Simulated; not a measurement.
The reference is Mg2Si (space group Fm-3m, No. 225; a = 6.3644 Å).

(Cell as relaxed with PBE.)

Levels (PAW, earlier PAW set): PBE (420 eV, scalar-relativistic without spin-orbit coupling); r2SCAN (500 eV, no spin-orbit coupling).

Each level relaxes its own structure.

```
base                      PBE    r2SCAN
-------------------  --------  --------
volume per atom      21.48 Å³  21.23 Å³
lattice parameter a   6.364 Å   6.340 Å
band gap              0.22 eV   0.45 eV
```

Perturbation: cell and atoms relaxed at a pressure of 7 GPa.

| quantity | PBE | r2SCAN |
|---|---|---|
| lattice parameter a | 6.146 Å | … |
| smallest direct gap | 2.15 eV | … |
| hole mass (degenerate bands, along [100]) | 0.18, 0.34, 0.34 mₑ (at Γ) | … |
| electron mass | 0.58 mₑ along k, 0.18 mₑ across (at X) | … |

Task: Given the PBE results, estimate those of r2SCAN.

Result: 
- lattice parameter a, r2SCAN: 6.134 Å
- smallest direct gap, r2SCAN: 2.50 eV
- hole mass (degenerate bands, along [100]), r2SCAN: 0.20, 0.34, 0.34 mₑ (at Γ)
- electron mass, r2SCAN: 0.56 mₑ along k, 0.18 mₑ across (at X)

PBE's lattice parameter a lies 0.012 Å above r2SCAN's (0.2 %); PBE's smallest direct gap lies 0.35 eV below r2SCAN's. Neither level is exact; r2SCAN is the comparison here, not a measurement.

Load acts through the strain it causes; cell and atoms are relaxed under it. Effective masses come from finite differences of ±0.01 Å⁻¹. Along k means along the line from Γ to the band edge. Whether these cells are dynamically stable was not tested. No other phases were tried under pressure. A zero or small gap of Mg2Si can be the functional's error rather than a property of the material.
